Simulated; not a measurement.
Consider ZnS in the wurtzite structure (space group P6_3mc, No. 186; a = 3.7822 Å, c = 6.2077 Å). Axes: x lies along a and z along c of the hexagonal cell.

Method: DFT with PBEsol, PAW potentials and a 420 eV plane-wave cutoff, no SOC.

It is then changed as follows: the cell is scaled by 0.9880 in all directions, atoms relaxed at fixed cell.

**Question.** Predict the stress tensor and what it implies for the stiffness.

**Answer.** Stress of the strained cell less that of the base (GPa, compression positive):
```
   3.04    0.00    0.00
   0.00    3.04    0.00
   0.00    0.00    3.18
```

Then B = −ΔP/(ΔV/V₀) with ΔV/V₀ = -0.0356 gives secant stiffness values (nonlinear terms included at this strain): B (at held cell shape, above the free-shape value) ≈ 87 GPa.

As a check, the harmonic strain energy −½ V₀ Δσ:ε is 6.7 meV/atom; the computed energy rise is 6.4 meV/atom.

No phonon test of stability was made.
